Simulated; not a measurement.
A constructed model of the (111) surface of fcc Ir (in the relaxation 3 Ir–Sb bonds broke), (√3x√3)R30° surface alloy, Sb on one Ir site of the top plane (bottom of the slab: a bare face, its two planes held)

Level of theory: PBE (plane waves to 420 eV, PAW).

Slab: 18 atoms, 11.2 Å thick at the start with caps and adatoms (thin: gaps and levels are the slab's own); k 9x9x1, smearing 0.1 eV, dipole-corrected; 6 atoms held, the rest relaxed; held to the start's symmetry, so lower structures may exist; no spin, no spin-orbit, no U. It is one candidate, not shown to be the stable structure of the face.

| Item | Value |
|---|---|
| work function of the top face | 4.41 eV |
| energy released by relaxation | 0.48 eV |
| cost | roughly 6 core-minutes |
